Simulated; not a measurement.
Effect of N → I on Nb2N

Consider Nb2N (space group P-31m, No. 162; a = 5.267 Å, c = 4.944 Å; a cell from a computed database, its experimental status unchecked).

The change: every N is replaced by I, then cell and atoms are relaxed.

Method: PBEsol/PAW, spin-orbit coupling left out. k-mesh 9×9×7 (Γ-centred); smearing 0.05 eV (Fermi–Dirac), for the changed cell.

```tsv
quantity	base	changed	shift
density	8.38 g/cm³	7.31 g/cm³	-1.076 g/cm³
lattice parameter a	9.953 bohr	11.410 bohr	+1.457 bohr
c/a ratio	0.939	1.119	+0.180
space group	P-31m (No. 162)	P-31m (No. 162)	–
band gap	zero	zero	–
```

Final structure:

```
CELL_PARAMETERS angstrom
      6.03778     0.00000     0.00000
     -3.01889     5.22887     0.00000
      0.00000     0.00000     6.75461
ATOMIC_POSITIONS crystal
  Nb 0.59402 0.00000 0.84056
  Nb 0.40598 0.00000 0.15944
  Nb 0.00000 0.59402 0.84056
  Nb 0.00000 0.40598 0.15944
  Nb 0.40598 0.40598 0.84056
  Nb 0.59402 0.59402 0.15944
  I  0.33333 0.66667 0.50000
  I  0.66667 0.33333 0.50000
  I  0.00000 0.00000 0.00000
```

Whether these cells are dynamically stable was not tested. As relaxed here, Nb2I is a hypothetical phase, not in the database extracts checked. All final runs are without spin polarisation. An odd electron count without spin: Nb2I and Nb2N. Nb2I has a high density of states at the Fermi level and may be magnetic at this level.
